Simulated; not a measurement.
For zinc blende SiC at 700 K, the quasi-harmonic free energy with DFT at the LDA level gives a volume expansion coefficient α_V = 12.60 × 10⁻⁶ K⁻¹, an isothermal bulk modulus B_T = 238.3 GPa, a molar volume V_m = 12.109 cm³/mol and C_V = 43.36 J/(mol K). Another polymorph of this substance is known too; which is more stable was not tested here. Dynamical quadrupoles are not included, which affects long acoustic waves in this non-centrosymmetric crystal. The pressure is 5 GPa. The structure is held there; whether it is the stable one at that pressure was not tested.

### Question
Work out the Grüneisen parameter, C_P and the adiabatic bulk modulus.

### Answer
γ = α_V B_T V_m / C_V = 0.84. C_P − C_V = α_V² B_T V_m T = 0.32 J/(mol K), so C_P = 43.68 J/(mol K). B_S = B_T C_P/C_V = B_T (1 + α_V γ T) = 240.1 GPa.
